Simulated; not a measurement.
Defect calculation: S on the As site in zinc-blende GaAs

Computed with PBE, PAW (plane waves to 420 eV). Cell: 64 sites, 2×2×2 repeats of a cell of 8 atoms; final energies on a 2×2×2 shifted mesh. Site at the start: the As site. Energies of charged states are corrected for periodic images (point charge plus alignment at distant sites). Dielectric constants: PBE linear response of the host. Host gap at this level: 0.16 eV. A cell of this size leaves errors of a few tenths of an eV. PBE closes or nearly closes this host's gap, so even the neutral cell can hold carriers in host bands. Spin–orbit coupling is left out. Each state is the lowest found from its start.

Formation energies E_f are given with the Fermi level at the valence-band maximum. Chemical conditions: As-rich (Δμ(As) = 0.00 eV, Δμ(S) = -0.66 eV, bounded by Ga2S3 (Cc); only phases computed here count, gases as isolated molecules at 0 K); Ga-rich (Δμ(As) = -0.70 eV, Δμ(S) = -1.33 eV, bounded by GaS (P6_3/mmc); only phases computed here count, gases as isolated molecules at 0 K). Reference phases: As: rhombohedral As, S: S8 molecule in a box.

Charges with a result: +1, 0, −1. Others weren't obtained, and one of them could lie lower, also by skipping a charge.

| charge | moment (μB) | largest move off a lattice site (Å) | image correction with alignment (eV) | E_f, As-rich (eV) | E_f, Ga-rich (eV) |
|---|---|---|---|---|---|
| +1 | not spin-polarised | 0.03 | 0.04 | 0.08 | 0.04 |
| 0† | quenched | 0.02 | 0.00 | 0.89 | 0.86 |
| −1† | not spin-polarised | 0.02 | 0.10 | – | – |

† Not settled in this cell, so no level is given: charge 0: a level filled in part, level within 0.1 eV of a band edge or past it; charge −1: level within 0.1 eV of a band edge or past it.

Sulfur on the As site is a shallow donor. In the neutral cell its extra electron sits in the host's conduction band, which the coarse shifted mesh samples well above its edge. The neutral E_f is therefore too high and isn't that of an isolated neutral donor.

Starting moments that weren't kept: charge 0 began with 1 μB and ended with 0.0.
